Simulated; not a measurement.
Slabs of growing thickness of the unreconstructed (110) surface of RuAl (top plane Al + Ru, bottom plane Al + Ru), cut through 8 bonds a cell: one cell (area 12.759 Å²), one k-mesh (12x9x1), Fermi-Dirac smearing 0.1 eV, no spin, all atoms relaxed, both faces alike. ε = E − N × (-3208.62 eV), an offset taken to keep the numbers short.

Level of theory: PBE (plane waves to 420 eV, PAW).

| atoms N | ε (eV) | work function (eV) |
|---|---|---|
| 8 | 2.609 | 4.70 |
| 10 | 2.424 | 4.73 |
| 12 | 2.204 | 4.72 |
| 14 | 1.949 | 4.72 |
| 16 | 1.732 | 4.72 |
| 20 | 1.269 | 4.72 |
| 24 | 0.809 | 4.72 |
| 32 | ? | 4.72 |

Fit ε = 2Aγ + N δ to the rows given, find the surface energy γ and predict ε for the thickest slab.

Least squares gives δ = -0.1139 eV an atom and an intercept of 3.548 eV, so γ = 3.548/(2 × 12.759) eV/Å² × 16.02 = 2.23 J/m². For N = 32: 3.548 + 32 × (-0.1139) = -0.097 eV; the run gave -0.113 eV, 0.016 eV from the prediction. Against a separate bulk run in a cell laid along the same planes the thickest slab gives γ = 2.23 J/m².

Left out: N = 4, N = 6 (under 5 Å); 2 runs of this family that did not converge or found no flat vacuum level.
